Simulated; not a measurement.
**Band edges of zincblende InP (F-43m) under uniaxial stress along [110]**

Cell and atoms are relaxed with PBEsol to each stress (compression positive); bands and masses by r2SCAN with spin-orbit coupling, rigid bands (plane waves, PAW). Strains are changes of length against the unloaded cell.

```yaml
crystal:
  lattice:
    - [0.00000, 2.93899, 2.93899]
    - [2.93899, 0.00000, 2.93899]
    - [2.93899, 2.93899, 0.00000]
  atoms:
    - { symbol: In, position: [0.00000, 0.00000, 0.00000] }
    - { symbol: P, position: [0.25000, 0.25000, 0.25000] }
```

```tsv
stress (GPa)	strain [110] (%)	strain [1−10] (%)	strain [00−1] (%)	gap (eV)	mean mₑ*
-7.00	9.96	0.18	-6.05	0.592	0.077
-5.00	6.54	0.04	-3.83	0.727	0.078
-3.00	3.68	-0.01	-2.09	0.881	0.083
-1.00	1.16	-0.01	-0.64	1.027	0.088
0	0	0	0	1.089	0.089
1.00	-1.11	0.03	0.60	1.070	0.091
3.00	-3.23	0.09	1.71	0.983	0.093
```

[110] is the direction of the load. Masses are conductivity masses at 300 K in electron masses, harmonic means over x, y and z.

Q: From the two loads next to zero, find the Young modulus and the ratio of transverse to axial strain, taking [1−10].

A: Between -1.00 and 1.00 GPa the strain along [110] changes by -2.27 % and that along [1−10] by 0.04 %. The modulus is 2.00/0.0227 = 88 GPa and the ratio of the strains 0.02 (PBEsol, atoms relaxed).

Q: Is the response still linear at the largest tension?

A: The modulus predicts 7.95 % at -7.00 GPa; the table has 9.96 %, so the crystal is softer there.

Q: How fast does the gap move on either side of zero load?

A: Under tension, (1.027 − 1.089) eV over -1.00 GPa = 62 meV/GPa, or about -5.3 eV per unit strain; under compression, (0.983 − 1.089) eV over 3.00 GPa = -35 meV/GPa, or about 3.3 eV per unit strain. The two slopes part by 97 meV/GPa; gaps are resolved to about 0.01 eV, which allows 13 meV/GPa, so they differ, even in sign: the gap has a turning point near zero load.

Masses are those of dilute carriers in rigid bands with one relaxation time, without polarons. Third decimals of gaps are kept for the arithmetic. Every relaxation keeps the zincblende phase (space group Imm2 under this load), so a transition, a distortion that breaks the symmetry or fracture can't show.
